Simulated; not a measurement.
Na2CO3, pressure series

The parent structure is Na2CO3 (space group P6_3/mmc, No. 194; a = 5.276 Å, c = 6.355 Å; a cell from a computed database, its experimental status unchecked).

Cell and atoms are relaxed at each pressure.

The values are results of PBE, no spin-orbit coupling, not measurements.

```tsv
P (GPa)	V (Å³/atom)
-2.00	13.566
-1.00	13.128
3.00	11.943
7.00	11.188
15.00	10.202
30.00	9.108
50.00	8.241
75.00	7.540
100.00	7.046
```

Q: Fit a third-order Birch–Murnaghan equation of state.

A: Least squares on P(V) = (3B₀/2)[(V₀/V)^(7/3) − (V₀/V)^(5/3)]·[1 + (3/4)(B₀′ − 4)((V₀/V)^(2/3) − 1)] gives V₀ = 12.76 Å³/atom, B₀ = 39 GPa and B₀′ = 4.8.

Between the base and pressure 3 GPa the gap moves from 3.18 eV to 3.43 eV, a mean slope of 82 meV/GPa.

From pressure 30 GPa on, the axis ratios lie over 15 % from the base's, so the cell there is far from its starting form. Load acts through the strain it causes; cell and atoms are relaxed under it. Stability against distortions was not tested. No other phases were tried under pressure.
